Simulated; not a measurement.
## The (0001) surface of alpha Ga2O3 (a metastable polymorph) in its 1x1 cell (cut with top plane Ga, bottom plane Ga), relaxed from an ideal cut (the real face may reconstruct), outermost plane spacing 0.61 Å in the ideal cut (one of several cuts of this face), with 2 Ga a cell over the bulk's ratio

Calculation: PBE (plane waves to 420 eV, PAW).

Set-up: 27 atoms, Ga12O15, 12.0 Å thick at the start; mesh 6x6x1; 0.025 eV smearing; dipole correction on; all atoms relaxed; start symmetry kept, larger cells not searched; no spin (no spin-polarised run to compare, though such a face may carry moments), no spin-orbit, no U. The slab shows no gap over 0.04 eV on its mesh.

The ionisation potential (bulk valence edge below the top vacuum level) is 7.18 eV. The energy released by relaxation comes out as 0.091 eV and the cost comes out as around 7 core-minutes (rough).
